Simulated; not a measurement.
A 121-atom cell of Co interstitial in corundum, charge +2, off equilibrium (a step of a relaxation). These are PBE, PAW (plane waves to 420 eV) values and carry that method's errors. 2×2×2 Γ-centred k-points, spin-polarised from a moment of 3 μB. The relaxation began from the geometry relaxed at the charge before, with small random moves. Other starts of this defect can end lower.

```
121
Lattice="9.618 0.000 0.000 -4.809 8.329 0.000 0.000 0.000 13.125" Properties=species:S:1:pos:R:3 pbc="T T T"
Al     0.029    -0.127     2.312
Al     0.012    -0.008     4.792
Al    -0.002     0.006     8.377
Al    -0.033    -0.036    10.892
Al     0.048     2.956     0.285
Al     0.025     2.782     4.151
Al     0.007     2.791     6.810
Al    -0.020     2.793    10.644
Al     2.453     1.395     2.481
Al     2.429     1.386     6.317
Al     2.414     1.389     8.969
Al     2.491     1.463    12.883
O     -0.720     1.236     3.299
O     -1.682     2.893     9.825
O     -0.853     1.446    11.856
O     -1.456     2.768     5.457
O      1.507     0.005     3.340
O      0.717     1.267     9.791
O      0.753     1.508     5.485
O     -0.739     4.050    12.035
O      1.678     0.106     7.635
O      1.007     1.510     1.133
O      1.437     2.767    12.044
O      0.746     4.049     5.473
O      3.132     0.140     1.105
O      1.675     2.658     7.656
O      3.312     0.009     9.866
O      1.687     2.893     3.286
O      3.881     1.383     7.661
O      3.184     2.699     1.101
Al    -2.378     4.151     1.948
Al    -2.386     4.150     4.627
Al    -2.404     4.155     8.486
Al    -2.409     4.185    11.164
Al    -2.374     6.939     0.262
Al    -2.369     6.914     4.173
Al    -2.389     6.923     6.821
Al    -2.400     6.919    10.662
Al     0.014     5.567     2.456
Al     0.008     5.548     6.324
Al    -0.005     5.550     8.983
Al    -0.023     5.596    12.864
O     -3.109     5.433     3.272
O     -4.050     7.040     9.810
O     -3.148     5.706    12.037
O     -3.857     6.918     5.489
O     -0.905     4.142     3.260
O     -1.664     5.434     9.859
O     -1.653     5.651     5.466
O     -3.225     8.268    12.087
O     -0.735     4.277     7.660
O     -1.459     5.547     1.083
O     -0.963     6.973    12.037
O     -1.652     8.203     5.475
O      0.781     4.351     1.100
O     -0.737     6.822     7.665
O      0.928     4.164     9.848
O     -0.727     7.058     3.279
O      1.474     5.549     7.665
O      0.722     6.854     1.082
Al     4.816     0.010     1.953
Al     4.818    -0.002     4.638
Al     4.808    -0.004     8.487
Al     4.795     0.006    11.155
Al     4.822     2.811     0.253
Al     4.835     2.773     4.146
Al     4.810     2.773     6.806
Al     4.801     2.791    10.669
Al     7.221     1.375     2.451
Al     7.205     1.393     6.312
Al     7.192     1.394     8.959
Al     7.094     1.412    12.824
O      4.102     1.274     3.282
O      3.126     2.884     9.856
O      4.095     1.516    12.033
O      3.352     2.766     5.467
O      6.308    -0.015     3.269
O      5.545     1.276     9.843
O      5.557     1.496     5.459
O      4.055     4.067    12.034
O      6.471     0.114     7.648
O      5.753     1.401     1.083
O      6.267     2.818    12.025
O      5.560     4.043     5.460
O      7.933     0.075     1.099
O      6.474     2.661     7.647
O      8.129    -0.055     9.748
O      6.501     2.882     3.262
O      8.678     1.397     7.633
O      8.000     2.630     1.051
Al     2.440     4.183     1.972
Al     2.416     4.153     4.644
Al     2.405     4.160     8.491
Al     2.392     4.163    11.165
Al     2.347     6.883     0.228
Al     2.386     6.919     4.176
Al     2.397     6.930     6.822
Al     2.372     6.937    10.637
Al     4.840     5.496     2.465
Al     4.813     5.529     6.318
Al     4.809     5.535     8.968
Al     4.808     5.535    12.874
O      1.687     5.444     3.282
O      0.713     7.054     9.841
O      1.664     5.670    12.026
O      0.935     6.937     5.473
O      3.897     4.155     3.286
O      3.144     5.441     9.854
O      3.137     5.653     5.481
O      1.653     8.206    12.014
O      4.075     4.266     7.658
O      3.361     5.575     1.095
O      3.908     7.000    12.045
O      3.137     8.207     5.488
O      5.575     4.300     1.087
O      4.083     6.810     7.634
O      5.737     4.175     9.848
O      4.100     6.986     3.367
O      6.287     5.539     7.657
O      5.549     6.880     1.133
Co    -0.046     0.319     0.088
```

Task: Which atoms (counted from 1) feel the largest forces, and how much energy is released by the end of this relaxation?

Result: 
```
atom      Fx     Fy     Fz  size (eV/Å)
-----  -----  -----  -----  -----------
Co121   0.29  -1.87  -0.30         1.92
Al1    -0.09   0.64  -0.82         1.04
Al5    -0.18  -0.62  -0.22         0.68
Al72    0.63   0.06   0.13         0.65
O15    -0.13   0.53   0.24         0.60
O50     0.39   0.06  -0.39         0.55
```
Relaxation lowers the energy by 0.66 eV.
